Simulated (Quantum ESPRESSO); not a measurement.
**Several settings converged on Mg (P-3m1, 2 atoms in the cell)**

```
CELL_PARAMETERS angstrom
      3.20037     0.00000     0.00000
     -1.60018     2.77160     0.00000
      0.00000     0.00000     5.19437
ATOMIC_POSITIONS crystal
  Mg 0.33333 0.66667 0.25963
  Mg 0.66667 0.33333 0.75000
```

Base method: LDA (PZ), GBRV 1.5 ultrasoft (LDA) pseudopotentials (plane waves; Quantum ESPRESSO 7.5).

Base settings: ecutwfc = 40 Ry; ecutrho = 200 Ry; occupations = smearing; smearing = fd; degauss = 0.0073499 Ry; potentials = {Mg: mg_lda_v1.4.uspp.F.UPF}; K_POINTS = automatic 8 8 5 0 0 0; conv_thr = 1e-11 Ry; mixing_beta = 0.7.

The count of work is k-points × plane waves × bands × iterations; it is no time. Core times come from one kind of shared machine, to one figure; runs under 30 s give none.

**The width of Fermi-Dirac smearing**

In this ladder: K_POINTS = automatic 13 13 8 0 0 0.

Narrow widths need finer meshes than wide ones, so the last steps can hold mesh noise.

Only quantities that move along the ladder and can be compared are tabulated; pressure and forces are left out, as mesh noise rules them at narrow widths.

```tsv
degauss	free energy less the last step's (meV/atom)	energy extrapolated to zero width less the last step's (meV/atom)
0.073499 Ry	-713.33	-12.62
0.036749 Ry	-179.77	-3.76
0.02205 Ry	-65.55	-4.23
0.0147 Ry	-29.81	-3.69
0.0073499 Ry	-7.10	-1.42
0.0036749 Ry	0.00	0.00
```

Widest degauss that holds the free energy within 5 meV/atom: not settled: the last two steps still differ by 7.1 meV/atom, over half the tolerance, so the ladder does not show it.

Widest degauss that holds the energy extrapolated to zero width within 2 meV/atom: not settled: the last two steps still differ by 1.4 meV/atom, over half the tolerance, so the ladder does not show it.

The extrapolation to zero width removes most of the smearing's effect on the energy.

**The width of Methfessel-Paxton smearing**

In this ladder: smearing = mp; K_POINTS = automatic 13 13 8 0 0 0.

Narrow widths need finer meshes than wide ones, so the last steps can hold mesh noise.

Only quantities that move along the ladder and can be compared are tabulated; pressure and forces are left out, as mesh noise rules them at narrow widths.

```csv
degauss,free energy less the last step's (meV/atom)
0.073499 Ry,-4.32
0.036749 Ry,-4.27
0.02205 Ry,-2.40
0.0147 Ry,-1.04
0.0073499 Ry,-0.09
0.0036749 Ry,0.00
```

Widest degauss that holds the free energy within 0.5 meV/atom of the last step, with all finer ones: 0.0073499 Ry; the step before is off by 1.0 meV/atom.

Two neighbours can agree and both be off: 0.073499 Ry and 0.036749 Ry differ by 0.05 meV/atom in the free energy, yet lie about 4.3 meV/atom from the last step.

**The mesh under tetrahedron occupations**

In this ladder: occupations = tetrahedra_opt; smearing = default; degauss = default.

Only quantities that move along the ladder and can be compared are tabulated.

| K_POINTS | free energy less the last step's (meV/atom) | pressure (GPa) | largest difference of a force vector from the last step's (eV/Å) | count of work / last | core time / last (rough) |
|---|---|---|---|---|---|
| automatic 5 5 3 0 0 0 | 43.45 | -2.50 | 0.014 | 0.011 | – |
| automatic 6 6 4 0 0 0 | 93.95 | -2.24 | 0.004 | 0.13 | 0.2 |
| automatic 8 8 4 0 0 0 | 44.47 | -2.45 | 0.019 | 0.035 | – |
| automatic 9 9 5 0 0 0 | 32.86 | -2.24 | 0.002 | 0.086 | – |
| automatic 12 12 6 0 0 0 | 20.53 | -2.27 | 0.009 | 0.40 | 0.2 |
| automatic 14 14 8 0 0 0 | 8.96 | -2.27 | 0.005 | 0.15 | 0.1 |
| automatic 18 18 10 0 0 0 | 4.86 | -2.24 | 0.002 | 0.50 | 0.4 |
| automatic 22 22 12 0 0 0 | 2.11 | -2.22 | 0.003 | 0.57 | 0.5 |
| automatic 28 28 15 0 0 0 | 0.00 | -2.21 | 0.000 | 1.0 | 1 |

Coarsest K_POINTS that holds the pressure within 0.2 GPa of the last step, with all finer ones: automatic 9 9 5 0 0 0, at 0.086 of the last step's count of work; the step before is off by 0.24 GPa.

Coarsest K_POINTS that holds the free energy within 1 meV/atom: not settled: the last two steps still differ by 2.1 meV/atom, over half the tolerance, so the ladder does not show it.

On the base run: the starting cell has typed, rounded lattice constants, without a prior relaxation at this level. Its lattice was rescaled by up to half a per cent. One atom was moved a little off its site on purpose.

Left out of this page: 4 runs of the series outside the window shown, repeating another row's setting, or not comparable.
